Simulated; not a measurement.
Defect migration in KMgH3 (Pm-3m): H vacancy, charge state +1. The step: a nearby H atom hops onto the vacant site; the atom moves 2.60 Å along (-0.46, -0.46, 0.00) of the unit cell; the moving atom starts with neighbours Mg at 1.97, Mg at 2.09 Å and ends with Mg at 1.97, Mg at 2.09 Å. DFT values are from the program (plane-wave PAW, 420 eV unless said) in a cell of 135 host sites, spin-restricted, static, with no finite-size correction. The charge state is imposed; whether it is stable for some Fermi level was not computed. Forms of the defect that were not tried may lie lower. For the PBE band: the saddle point's order was not checked, and it lies on a symmetry element of the cell, where a band can be held.

| Level | Forward barrier (eV) | Cost of the band or of the saddle's single point |
|---|---|---|
| CHGNet universal potential (has no charge state), its own band | 0.21 | - |
| PBE, the Γ point alone, band relaxed | 0.30 | around 20 core-minutes (rough) |
| PBE, a 2×2×2 k-point mesh shifted by half a step, same geometries | 0.31 | roughly 7 core-minutes |
| r2SCAN at 500 eV, the Γ point alone, same geometries | 0.33 | around 2.1 core-minutes (rough) |

The program is an electronic-structure code.
